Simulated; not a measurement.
Pressure series in CdGa2Se4

Base system: CdGa2Se4 (space group I-4, No. 82).

Space group I-4 (No. 82); a = 5.726 Å, b = 5.726 Å, c = 10.781 Å, α = 90.00°, β = 90.00°, γ = 90.00°

```json
[
 {"atom": "Se", "site": "8g", "symmetry": "1", "x": "0.2770", "y": "0.2555", "z": "0.1399"},
 {"atom": "Ga", "site": "2c", "symmetry": "-4..", "x": "0.0000", "y": "0.5000", "z": "0.2500"},
 {"atom": "Ga", "site": "2b", "symmetry": "-4..", "x": "0.0000", "y": "0.0000", "z": "0.5000"},
 {"atom": "Cd", "site": "2a", "symmetry": "-4..", "x": "0.0000", "y": "0.0000", "z": "0.0000"}
]
```
(The calculation used a cell of 7 atoms; values per cell refer to that cell.)

Cell and atoms are relaxed at each pressure.

Calculations: PBEsol/PAW, no spin-orbit coupling.

```
case              shortest interatomic distance  band gap     density  width of the top valence band
----------------  -----------------------------  --------  ----------  -----------------------------
base                                    2.422 Å   1.37 eV  5.33 g/cm³                        0.88 eV
pressure 0.9 GPa                        2.413 Å   1.39 eV  5.46 g/cm³                        0.95 eV
pressure 2.1 GPa                        2.402 Å   1.40 eV  5.61 g/cm³                        1.03 eV
pressure 4.5 GPa                        2.383 Å   1.42 eV  5.87 g/cm³                        1.15 eV
pressure 9 GPa                          2.354 Å   1.38 eV  6.27 g/cm³                        1.32 eV
```

Load acts through the strain it causes; cell and atoms are relaxed under it. No phonon test of stability was made. Competing high-pressure phases were not computed.
